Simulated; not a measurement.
**Metal contacts to SiC-3C**

Periodic stacks without vacuum, cut from bulk faces, the film strained to the host, the lowest start of each (left out: tilted potentials, unlike interfaces, a Fermi level in a band); PBE edges.

Calculation: PBE (plane waves to 420 eV, PAW). Spin–orbit coupling is left out; the runs are not spin-polarised. The films of (7) and (9) are compressed along one in-plane direction and stretched along the other, so their small mean strains hide much larger ones.

| contact | faces of host and metal | mean in-plane film strain (%) | spacing (Å) | hole barrier (eV) | electron barrier (eV) |
|---|---|---|---|---|---|
| (1) fcc Al (0 0 1) on 3C silicon carbide (0 0 1) | C/C, Al/Al | -3.1 | 1.05 | 0.67 | 0.70 |
| (2) fcc Al (0 0 1) on 3C silicon carbide (0 0 1) | Si/Si, Al/Al | -3.1 | 1.98 | 1.09 | 0.29 |
| (3) rock-salt TiN (1 1 0) on 3C silicon carbide (1 1 0) | CSi/CSi, NTi/NTi | +3.1 | 1.63 | 1.17 | 0.20 |
| (4) rock-salt TiN (0 0 1) on 3C silicon carbide (0 0 1) | C/C, NTi/NTi | +3.1 | 1.86 | 0.19 | 1.18 |
| (5) rock-salt TiN (0 0 1) on 3C silicon carbide (0 0 1) | Si/Si, NTi/NTi | +3.1 | 2.31 | 1.06 | 0.32 |
| (6) rock-salt ZrN (0 0 1) on 3C silicon carbide (0 0 1) | Si/Si, NZr/NZr | -4.7 | 2.46 | 0.80 | 0.57 |
| (7) hcp Y (0 0 1) on 3C silicon carbide (0 0 1) | Si/Si, Y/Y | -0.3 | 2.03 | 1.16 | 0.21 |
| (8) tetragonal indium (0 0 1) on 3C silicon carbide (0 0 1) | C/C, In/In | +4.0 | 1.32 | 0.39 | 0.99 |
| (9) beta tin (1 1 0) on 3C silicon carbide (1 1 0) | CSi/CSi, Sn/Sn | +0.2 | 1.77 | 1.05 | 0.32 |
